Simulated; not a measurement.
Input and output of a relaxation of cell and atoms for Fe3Ge (Fm-3m, 4 atoms in the cell).

Computed with PBEsol, default PAW files made with PBE (plane waves).

The change in words: atoms on their sites; basis.ecutwfc: 420 eV → 250 eV; relax: default → cell and atoms. Reference geometry:
```
CELL_PARAMETERS angstrom
      0.00000     2.86696     2.86696
      2.86696     0.00000     2.86696
      2.86696     2.86696     0.00000
ATOMIC_POSITIONS crystal
  Fe 0.50872 0.50872 0.49128
  Fe 0.25000 0.25000 0.25000
  Fe 0.75000 0.75000 0.75000
  Ge 0.00000 0.00000 0.00000
```
Moments meant for the start (each program seeds them in its own way; μB, in the order of the atoms Fe Fe Fe Ge): 4.0 4.0 4.0 0.0.

Reference input (self-consistent single point, DFT, PBEsol, plane waves, default PAW files made with PBE): basis.ecutwfc = 420 eV; kpoints.mp_grid.grid = 5 5 5; hamiltonian.xc = pbesol; hamiltonian.pseudopotentials = {kind: paw} (the program's default PAW files); magnetization.spin_polarized = true; scf.occupations.method = gaussian; scf.occupations.width = 0.1 eV. This run's input differs from it in these lines:

Input:
```diff
@@ -6,3 +6,3 @@
   atoms:
-    - { symbol: Fe, position: [0.508720, 0.508720, 0.491280], spin: 4.0 }
+    - { symbol: Fe, position: [0.500000, 0.500000, 0.500000], spin: 4.0 }
     - { symbol: Fe, position: [0.250000, 0.250000, 0.250000], spin: 4.0 }
@@ -11,3 +11,3 @@
 basis:
-  ecutwfc: 420.0
+  ecutwfc: 250.0
 kpoints:
@@ -21,2 +21,4 @@
   occupations: { method: gaussian, width: 0.1 }
+relax:
+  cell: {}
 output:
```

Output, abridged:

```
   [... SCF lines of the steps left out ...]
relax step   1: F+E_penalty+E_count = -17590.59222587 eV  Δ(F+E_penalty+E_count) = +0.000e0 eV  max|allowed force component| = 5.782e-18 eV/Å  Δτ_max = 0.0000 Å  P = -0.408 GPa  Ω = 47.130 Å³  (17 SCF iters, dr2 threshold 1.00e-7 eV, accepted)
relax step   2: F+E_penalty+E_count = -17590.67901248 eV  Δ(F+E_penalty+E_count) = -8.679e-2 eV  max|allowed force component| = 3.585e-17 eV/Å  Δτ_max = 0.0000 Å  P = +1.272 GPa  Ω = 47.062 Å³  energy of the carried Pulay correction = +8.697e-2 eV  [...]
   [... lines left out ...]
relax step 120: F+E_penalty+E_count = -17590.55246921 eV  Δ(F+E_penalty+E_count) = -5.054e-3 eV  max|allowed force component| = 6.476e-17 eV/Å  Δτ_max = 0.0000 Å  P = -0.001 GPa  Ω = 47.160 Å³  energy of the carried Pulay correction = +5.053e-3 eV  [...]
relax step 121: F+E_penalty+E_count = -17590.55246921 eV  Δ(F+E_penalty+E_count) = -7.276e-12 eV  max|allowed force component| = 5.782e-17 eV/Å  Δτ_max = 0.0000 Å  P = -0.134 GPa  Ω = 47.160 Å³  stress off target by 1.34e-1 GPa  SCF on the basis [...]
basis re-selected at this cell: Δ(F+E_penalty+E_count) = -7.276e-12 eV, ΔP = -0.132 GPa vs the last step
   [... lines left out ...]
Absolute magnetization: 6.6017 μB (∫|ρ↑−ρ↓|, with the PAW one-centre terms)
Free energy (F): -17590.552469 eV
Fermi energy:    18.051736 eV
Error: variable-cell relaxation did not converge after 121 `relax_step` rows, as none of its last 56 fresh-basis SCF(s) at a relaxed cell met both thresholds with a finite energy. The last misses `relax.cell.stress_tol`: largest allowed force component 5.78e-17 eV/Å (`relax.f_tol` 1.00e-2 eV/Å), stress off the target on the free part of the cell 1.34e-1 GPa (`relax.cell.stress_tol` 5.00e-2 GPa), F+E_penalty+E_count -17590.55246921 eV. The closest is row 66, whose structure comes with this error. Larger ratio of force or stress to its threshold at each such SCF whose figures are numbers: 11.069, 14.992, 20.283, 27.407, 93.861, 4.626, 6.249, 8.482, 11.500, 15.575, 21.068, 77.963, [...]
   [... lines left out ...]
to start a new deck from the relaxed geometry:
  cell:  # Å, volume = 47.1688 Å³
    - [2.0114469282986953e-33, 2.8677517074837184, 2.8677517074837184]
    - [2.8677517074837184, 3.145107895301271e-34, 2.8677517074837184]
    - [2.8677517074837184, 2.8677517074837184, -8.031182090911601e-34]
  atoms:
    - { symbol: Fe, position: [0.5, 0.5, 0.5] }
    - { symbol: Fe, position: [0.25, 0.25, 0.25] }
    - { symbol: Fe, position: [0.7499999999999999, 0.7499999999999999, 0.7499999999999999] }
    - { symbol: Ge, position: [1.1442479658081143e-35, -7.397686615817578e-36, -1.5792733502826853e-35] }
```

The relaxation ended unconverged. 

The starting cell comes from a database of computed structures (which also holds hypothetical and non-ambient phases and stackings), without a prior relaxation at this level. Its lattice was rescaled by up to half a per cent. The cutoff lies below the one recommended for these files.

Cost on one core of a shared machine: roughly 3 min.
